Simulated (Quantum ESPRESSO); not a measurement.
Output of a Quantum ESPRESSO run (abridged):

```
     Message from routine setup:
     using ibrav=0 with symmetry is DISCOURAGED, use correct ibrav instead
     G-vector sticks info
     --------------------
     sticks:   dense  smooth     PW     G-vecs:    dense   smooth      PW
     Sum        2865    2293    651               109641    78481   11913

     bravais-lattice index     =            0
     lattice parameter (alat)  =      13.8253  a.u.
     unit-cell volume          =    2295.1273 (a.u.)^3
     number of atoms/cell      =           24
     number of atomic types    =            3
     number of electrons       =       126.00
     number of Kohn-Sham states=           76
     kinetic-energy cutoff     =      40.0000  Ry
     charge density cutoff     =     200.0000  Ry
     scf convergence threshold =      1.0E-11
     mixing beta               =       0.7000
     number of iterations used =            8  plain     mixing
     Exchange-correlation= SLA  PW   PSX  PSC
                           (   1   4  10   8   0   0   0)

     crystal axes: (cart. coord. in units of alat)
               a(1) = (   1.000000   0.000000   0.000000 )
               a(2) = (  -0.474269   0.942405   0.000000 )
               a(3) = (  -0.258114  -0.464186   0.921604 )

     reciprocal axes: (cart. coord. in units 2 pi/alat)
               b(1) = (  1.000000  0.503254  0.533546 )
               b(2) = ( -0.000000  1.061115  0.534454 )
               b(3) = (  0.000000 -0.000000  1.085065 )

     ./al_pbesol_v1.uspp.F.UPF
     Pseudo is Ultrasoft + core correction, Zval =  3.0
     Using radial grid of  893 points,  3 beta functions with:
     Q(r) pseudized with  8 coefficients,  rinner =    0.900   0.900   0.900
                                                       0.900   0.900

     ./si_pbesol_v1.uspp.F.UPF
     Pseudo is Ultrasoft + core correction, Zval =  4.0
     Using radial grid of  899 points,  6 beta functions with:
   [... lines left out ...]
        k(    2) = (   0.0000000   0.0000000   0.3616883), wk =   0.1481481
        k(    3) = (   0.0000000   0.3537049   0.1781514), wk =   0.1481481
        k(    4) = (   0.0000000   0.3537049   0.5398397), wk =   0.1481481
        k(    5) = (   0.0000000   0.3537049  -0.1835370), wk =   0.1481481
        k(    6) = (   0.3333333   0.1677512   0.1778487), wk =   0.1481481
        k(    7) = (   0.3333333   0.1677512   0.5395370), wk =   0.1481481
        k(    8) = (   0.3333333   0.1677512  -0.1838397), wk =   0.1481481
        k(    9) = (   0.3333333   0.5214561   0.3560000), wk =   0.1481481
        k(   10) = (   0.3333333   0.5214561   0.7176884), wk =   0.1481481
        k(   11) = (   0.3333333   0.5214561  -0.0056883), wk =   0.1481481
        k(   12) = (   0.3333333  -0.1859536  -0.0003027), wk =   0.1481481
        k(   13) = (   0.3333333  -0.1859536   0.3613856), wk =   0.1481481
        k(   14) = (   0.3333333  -0.1859536  -0.3619910), wk =   0.1481481

     Dense  grid:   109641 G-vectors     FFT dimensions: (  64,  72,  72)

     Smooth grid:    78481 G-vectors     FFT dimensions: (  60,  60,  60)

     Initial potential from superposition of free atoms

     starting charge     125.9914, renormalised to     126.0000
     Self-consistent Calculation

     iteration #  1     ecut=    40.00 Ry     beta= 0.70
     Davidson diagonalization with overlap
     ethr =  1.00E-02,  avg # of iterations =  3.0

     total energy              =    -586.27938407 Ry
     estimated scf accuracy    <       5.45474460 Ry

     iteration #  2     ecut=    40.00 Ry     beta= 0.70
     Davidson diagonalization with overlap
     ethr =  4.33E-03,  avg # of iterations =  2.1

     total energy              =    -587.55531099 Ry
     estimated scf accuracy    <       4.85342387 Ry

     iteration #  3     ecut=    40.00 Ry     beta= 0.70
     Davidson diagonalization with overlap
     ethr =  3.85E-03,  avg # of iterations =  2.0

     total energy              =    -588.46896078 Ry
     estimated scf accuracy    <       1.07147511 Ry

   [... 16 blocks of this kind left out ...]

     iteration # 20     ecut=    40.00 Ry     beta= 0.70
     Davidson diagonalization with overlap
     ethr =  1.00E-13,  avg # of iterations =  2.0

     total energy              =    -588.60012669 Ry
     estimated scf accuracy    <          1.2E-11 Ry

     iteration # 21     ecut=    40.00 Ry     beta= 0.70
     Davidson diagonalization with overlap
     ethr =  1.00E-13,  avg # of iterations =  1.0
     End of self-consistent calculation

          k = 0.0000 0.0000 0.0000 (  9795 PWs)   bands (ev):

   -17.8356 -17.3746 -17.1041 -16.8082 -16.5671 -16.5093 -16.0872 -16.0540
   -15.8822 -15.7730 -15.6350 -15.4841 -15.4128 -15.3230 -15.2639 -15.2453
    -6.9107  -6.6780  -6.3932  -6.1282  -4.9240  -4.6919  -4.3196  -4.2109
    -4.0505  -3.9854  -3.3381  -3.1893  -2.9147  -2.8614  -2.6564  -2.6284
    -2.1456  -2.0312  -1.9812  -1.5818  -1.5752  -1.2294  -1.2235  -0.8315
    -0.7992  -0.7011  -0.5233  -0.5137  -0.4553  -0.4386  -0.2921  -0.1978
    -0.1587  -0.0282   0.1343   0.1723   0.2236   0.3220   0.3986   0.4074
     0.5970   0.6809   0.7064   0.7896   0.9467   1.0872   1.2262   1.2270
     6.7179   9.4303   9.8787  10.0334  10.1902  10.2821  10.3216  10.4273
    10.4581  10.5239  10.7413  10.8403

          k = 0.0000 0.0000 0.3617 (  9785 PWs)   bands (ev):

   -17.8064 -17.4031 -17.0935 -16.8334 -16.5648 -16.5241 -16.0888 -16.0523
   -15.9252 -15.7547 -15.6286 -15.4899 -15.3552 -15.3095 -15.2710 -15.2468
    -6.9838  -6.7014  -6.4812  -6.0758  -5.0515  -4.4775  -4.2892  -4.0932
    -4.0470  -3.9557  -3.3399  -3.1950  -2.9887  -2.8466  -2.6859  -2.5141
    -2.1390  -2.0947  -1.9017  -1.6889  -1.4446  -1.2618  -1.1351  -0.9114
    -0.8665  -0.8362  -0.6729  -0.4416  -0.3763  -0.3043  -0.2717  -0.2093
    -0.1083  -0.0298   0.0779   0.1900   0.2370   0.2775   0.3286   0.3696
     0.4384   0.5154   0.6682   0.9398   0.9924   1.1468   1.1818   1.2713
     7.3601   8.8274   9.4732   9.9647  10.0873  10.1543  10.3317  10.4971
    10.5496  10.7387  10.8187  11.0056

   [... 12 blocks of this kind left out ...]

     the Fermi energy is     1.1968 ev

!    total energy              =    -588.60012669 Ry
     estimated scf accuracy    <          1.8E-12 Ry
     smearing contrib. (-TS)   =      -0.01189159 Ry
     internal energy E=F+TS    =    -588.58823510 Ry

     The total energy is F=E-TS. E is the sum of the following terms:
     one-electron contribution =    -331.25383154 Ry
     hartree contribution      =     227.49746433 Ry
     xc contribution           =    -151.38511427 Ry
   [... lines left out ...]
     atom   12 type  3   force =     0.00100679   -0.00099828   -0.00287315
     atom   13 type  3   force =     0.00098265    0.00366256    0.00283036
     atom   14 type  3   force =    -0.00098265   -0.00366256   -0.00283036
     atom   15 type  3   force =     0.00374408    0.00099802   -0.00528408
     atom   16 type  3   force =    -0.00374408   -0.00099802    0.00528408
     atom   17 type  3   force =    -0.00536093    0.00074710   -0.00472582
     atom   18 type  3   force =     0.00536093   -0.00074710    0.00472582
     atom   19 type  3   force =     0.00053695    0.00655998    0.00964984
     atom   20 type  3   force =    -0.00053695   -0.00655998   -0.00964984
     atom   21 type  3   force =     0.00149977    0.00363740   -0.00648576
     atom   22 type  3   force =    -0.00149977   -0.00363740    0.00648576
     atom   23 type  3   force =     0.00273016   -0.00006177    0.00316396
     atom   24 type  3   force =    -0.00273016    0.00006177   -0.00316396

     Total force =     0.037089     Total SCF correction =     0.000002

          total   stress  (Ry/bohr**3)                   (kbar)     P=      -20.59
  -0.00013102   0.00000482  -0.00001142          -19.27        0.71       -1.68
   0.00000482  -0.00012725   0.00000137            0.71      -18.72        0.20
  -0.00001142   0.00000137  -0.00016154           -1.68        0.20      -23.76

   JOB DONE.
```

Problem. Write an input that gives this output.

Solution. Other spellings and defaults could give the same log, and not every line can be read from it. The input that was run (DFT, PBEsol, plane waves, GBRV 1.5 ultrasoft (PBESOL) pseudopotentials):

```fortran
&CONTROL
   calculation = 'scf'
   prefix = 'run'
   outdir = './out'
   pseudo_dir = './'
   tprnfor = .true.
   tstress = .true.
/
&SYSTEM
   ibrav = 0
   nat = 24
   ntyp = 3
   ecutwfc = 40
   ecutrho = 200
   occupations = 'smearing'
   smearing = 'fermi-dirac'
   degauss = 0.0036749
/
&ELECTRONS
   conv_thr = 1.0e-11
/
ATOMIC_SPECIES
Al    26.9815  al_pbesol_v1.uspp.F.UPF
Si    28.0850  si_pbesol_v1.uspp.F.UPF
O     15.9990  o_pbesol_v1.2.uspp.F.UPF
ATOMIC_POSITIONS {angstrom}
Al   -1.6878080199    1.1578361332    5.2634573936
Al    3.6457010199    2.3408328668    1.4790326064
Si    0.3844964096    3.5329688507    4.4329849003
Si    1.5733965904   -0.0342998507    2.3095050997
Si    5.7545683784   -0.0039108413    2.3118649712
Si   -3.7966753784    3.5025798413    4.4306250288
Si    0.2042549237    4.6078251831    1.5635834310
Si    1.7536380763   -1.1091561831    5.1789065690
O    -3.1281446842    2.1592956844    5.0471583144
O     5.0860376841    1.3393733156    1.6953316856
O    -1.1422377887    5.5250669084    1.7413154674
O     3.1001307887   -2.0263979084    5.0011745326
O     0.2663636443    3.5264999045    2.7908514608
O     1.6915293557   -0.0278309045    3.9516385392
O    -1.7271721565    0.0134037649    3.9295905969
O     3.6850651565    3.4852652351    2.8128994031
O     1.9545160777    3.6034740680    4.8640997109
O     0.0033769223   -0.1048050680    1.8783902891
O     0.1899750430    3.8854331402    0.1278376104
O     1.7679179570   -0.3867641402    6.6146523896
O    -0.3154973791    2.2321866094    5.0580811482
O     2.2733903791    1.2664823906    1.6844088518
O     1.5090227522    5.5928177373    1.6929043892
O     0.4488702478   -2.0941487373    5.0495856108
K_POINTS {automatic}
3 3 3  0 0 0
CELL_PARAMETERS {angstrom}
   7.3160400000     0.0000000000     0.0000000000
  -3.4697710000     6.8946750000     0.0000000000
  -1.8883760000    -3.3960060000     6.7424900000
```

The starting cell comes from a database of computed structures (which also holds hypothetical and non-ambient phases and stackings), without a prior relaxation at this level. The cell is AlSi3O8 without the alkali cation that would balance the charge of Al in a feldspar, so the O 2p bands are short of electrons and the Fermi energy lies in their top. The run is not spin-polarised. Such holes can localise on oxygen with a magnetic moment, which was not tried here, so the missing gap does not show that the compound is a metal.
